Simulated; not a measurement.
**Input and output of a self-consistent single point for CuZn (P1, 2 atoms in the cell) (unnamed code)**

Computed with PBE, harder PAW files (source: dft) (plane waves; the unnamed code).

This input was run:

Unnamed-code input:
```yaml
crystal:
  lattice:
    - [2.950000, 0.000000, 0.000000]
    - [0.000000, 2.950000, 0.000000]
    - [0.000000, 0.000000, 2.950000]
  atoms:
    - { symbol: Zn, position: [0.493414, 0.498321, 0.485221] }
    - { symbol: Cu, position: [0.006586, 0.001679, 0.014779] }
basis:
  ecutwfc: 700.0
kpoints:
  mp_grid: { grid: [8, 8, 8] }
hamiltonian:
  xc: pbe
  pseudopotentials: { kind: paw, source: dft }
scf:
  occupations: { method: methfessel_paxton, width: 0.136 }
output:
  forces: true
  eigenvalues: true
  stress: true
```

The program printed (abridged):

```
WARN dft: RAYON_NUM_THREADS=1 ignored (pool sized by the plan → 1); use --threads N
Pseudopotentials: kind: paw
Pseudopotential: Zn, paw, valence charge 20
Pseudopotential: Cu, paw, valence charge 19
Crystal: 2 atoms, lattice volume = 25.672 Å³
Basis set: ecut = 700 eV, 1045 PW (Γ), exchange–correlation on 54×54×54 points (8 copies of the dense FFT grid, shifted against one another)
Bands: 24, of which v1, the nominal top of the filled ones, is band 20 counted from 1 (19 counted from 0)
Symmetry: 1 space group operations
Space group: P1 (ITA 1), of the structure as read, at distance tolerance 3.0e-5 Å
k-points: 260 of 512 (time reversal used)
Initial density: superposition of atomic densities (chi_scale 0.1, normalization cell, long waves kept (reshape's long-wave potential 0.00 eV rms))
Initial wavefunctions: pseudopotential atomic-orbital guess
Eigensolver: davidson
Functional: x = pbe(κ = 0.804, μ = 0.2195149727645171), c = pbe(β = 0.06672455060314922)
SCF iter   1: F=—  HF=-14110.601592 eV  |F-HF|=—  |Δ(HF+E_count)|=         —  Δρ=2.64e-1  dr2=1.47e1  ethr=3.10e-3  ⟨swp⟩=5.6  Hψ=23838  notcnv=0
all-band conjugate gradients solve this SCF's bands
preconditioner: auto → none
SCF iter   2: F=—  HF=-14109.315351 eV  |F-HF|=—  |Δ(HF+E_count)|=    1.29e0  S|Δr|=    0.00e0  Δρ=1.54e-1  dr2=5.53e0  ethr=3.10e-3  ⟨swp⟩=2.0  Hψ=10615  notcnv=0  defer=84
SCF iter   3: F=—  HF=-14108.480263 eV  |F-HF|=—  |Δ(HF+E_count)|=   8.35e-1  S|Δr|=    0.00e0  Δρ=3.82e-2  dr2=2.72e-1  ethr=3.10e-3  ⟨swp⟩=2.1  Hψ=9589  notcnv=0  defer=87
SCF iter   4: F=—  HF=-14108.434144 eV  |F-HF|=—  |Δ(HF+E_count)|=   4.61e-2  S|Δr|=    0.00e0  Δρ=6.86e-3  dr2=9.46e-3  ethr=6.98e-4  ⟨swp⟩=2.0  Hψ=9414  notcnv=0  defer=95
SCF iter   5: F=—  HF=-14108.432248 eV  |F-HF|=—  |Δ(HF+E_count)|=   1.90e-3  S|Δr|=    0.00e0  Δρ=2.13e-3  dr2=9.79e-4  ethr=2.43e-5  ⟨swp⟩=2.4  Hψ=9589  notcnv=0  defer=95
SCF iter   6: F=—  HF=-14108.432101 eV  |F-HF|=—  |Δ(HF+E_count)|=   1.48e-4  S|Δr|=    0.00e0  Δρ=8.39e-4  dr2=1.63e-4  ethr=2.51e-6  ⟨swp⟩=2.0  Hψ=8393  notcnv=0  defer=95
SCF iter   7: F=—  HF=-14108.432072 eV  |F-HF|=—  |Δ(HF+E_count)|=   2.89e-5  S|Δr|=    0.00e0  Δρ=2.45e-4  dr2=1.41e-5  ethr=4.19e-7  ⟨swp⟩=1.2  Hψ=6242  notcnv=0  defer=95
SCF iter   8: F=—  HF=-14108.432070 eV  |F-HF|=—  |Δ(HF+E_count)|=   1.81e-6  S|Δr|=    0.00e0  Δρ=3.16e-5  dr2=2.56e-7  ethr=3.62e-8  ⟨swp⟩=2.0  Hψ=7192  notcnv=0  defer=95
SCF iter   9: F=-14108.432070 eV  HF=-14108.432070 eV  |F-HF|=3.05e-9  |Δ(HF+E_count)|=   5.43e-8  S|Δr|=    0.00e0  Δρ=3.44e-6  dr2=3.02e-9  ethr=2.56e-10  ⟨swp⟩=6.7  Hψ=28697  notcnv=0
the last iteration of the SCF fills more bands at one k-point than at another …
SCF 1 converged in 9 iterations: F = -14108.432070 eV  dr2 = 3.02e-9
SCF converged after 9 iterations
Stability not checked (fill_not_monotonic)
Free energy (F): -14108.432070 eV
Harris-Foulkes:  -14108.432070 eV  (|F-HF|=3.05e-9)
Internal energy: -14108.433325 eV  (E = F + TS)
E sigma→0 (E₀):  -14108.432384 eV
Entropy (-TS):   0.001255 eV (0.628 meV/atom)
Fermi energy:    16.012854 eV
--- Per-component energies (eV) ---
  E_band       = -867.832079
  E_kinetic    = 1104.962147
  E_local      = -10347.190580  (includes V_loc(G=0)·N_el)
  E_nonlocal   = 1417.921280
  E_hartree    = 3882.859282
  E_xc         = -278.384903
  E_vxc        = -361.868750  (∫ρ·V_xc dr)
  E_paw        = -3135.481113  (= ΣΔE_a)
  E_vpaw       = -447.371740  (= ΣTr[D̂ρ^β])
  E_aug_tail   = 0.000357  (compensation charges beyond the density's cutoff)
  E_ewald      = -6753.119795
  E_smearing   = 0.001255  (= −TS)
  E_closure    = 0.000000  (closes the sum)
  Σ components = -14108.432070   (vs F -14108.432070, Δ=0.00e0)
--- Forces (eV/Å), atoms counted from 1 ---
  atom   1  Zn     0.19060229     0.04889314     0.41627968
  atom   2  Cu    -0.19060042    -0.04889264    -0.41627474
  max |Σ_I F_I| component: 4.94e-6 eV/Å
--- Stress (GPa, compression-positive) ---
        2.622247       0.043593       0.370690
        0.043593       2.702065       0.095121
        0.370690       0.095121       2.279390
  P = ⅓ Tr σ = 2.5346 GPa (25.346 kbar)
  The stress holds the Pulay correction. Without it, at fixed plane waves, as pw.x and ABINIT print it: P = 2.5279 GPa
--- Band table (eV; the first three rows and the last of 260) ---
  k-point 0: bands = ["-110.0202", "-96.6999", "-64.1716", "-64.1709", "-64.1702", "-54.0718", "-54.0713", "-54.0687", "5.9375", "8.4621", "8.4681", "9.1534", "9.1618", "9.1630", "12.7261", "12.7355", "13.5832", "13.5833", "13.5862", "22.4341", [...]
  k-point 1: bands = ["-110.0201", "-96.6998", "-64.1720", "-64.1709", "-64.1705", "-54.0720", "-54.0713", "-54.0697", "6.2178", "8.4936", "8.5277", "9.1355", "9.1374", "9.1684", "12.7194", "12.7491", "13.4926", "13.4928", "13.5753", "20.3184", [...]
  k-point 2: bands = ["-110.0201", "-96.6997", "-64.1734", "-64.1707", "-64.1706", "-54.0745", "-54.0712", "-54.0704", "7.0220", "8.5713", "8.6998", "9.0776", "9.0788", "9.1968", "12.6796", "12.7381", "13.2895", "13.2910", "13.5496", "17.2227", [...]
  k-point 259: bands = ["-110.0195", "-96.6984", "-64.1757", "-64.1751", "-64.1744", "-54.0799", "-54.0795", "-54.0769", "8.5776", "8.5817", "8.5819", "9.4583", "9.4583", "12.0066", "12.0157", "12.0166", "13.8416", "13.8436", "20.0399", "20.3026", [...]
```

The run converged in 9 iterations.

The starting cell has typed, rounded lattice constants, without a prior relaxation at this level. Its atoms were displaced at random from the sites of space group no. 221. Spin polarisation is off. The unnamed code's pressure includes its estimate of the finite-basis (Pulay) stress.
